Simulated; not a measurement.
The reference is PbI2 in the 2H-MoS2 type structure (space group P6_3/mmc, No. 194; a hypothetical phase, not in the database extracts checked).

Space group P6₃/mmc (No. 194); a = b = 4.398 Å, c = 14.845 Å, α = β = 90.00°, γ = 120.00°

```csv
atom,site,symmetry,x,y,z
Pb,2d,-6m2,0.6667,0.3333,0.2500
I,4f,3m.,0.3333,0.6667,0.1121
```

Levels (PAW, earlier PAW set): PBE-D3(BJ) (420 eV, no spin-orbit coupling); HSE06 (420 eV, no SOC).

Its gap is 1.99 eV with PBE-D3(BJ) and 2.58 eV with HSE06.

Now apply this change: the layers are restacked (two layers a cell, second turned by 180° and shifted by a/√3 one way, start P6_3/mmc; a/√3 is a third of the long diagonal of a hexagonal layer's cell, and shifts in brackets are in units of the in-plane vectors) and relaxed.

With PBE-D3(BJ) the gap becomes 2.18 eV.

### Question
If the HSE06 correction stayed the same, what would the HSE06 gap be, and what does the HSE06 run give?

### Answer
A rigid correction of +0.59 eV gives 2.77 eV. The HSE06 run gives 2.79 eV, so the two effects roughly add.

Single points use the geometry relaxed with PBE-D3(BJ). HSE06 gaps are upper bounds (no full band path). With I and Pb present, leaving out spin-orbit coupling can change the band edges. Whether these cells are dynamically stable was not tested.
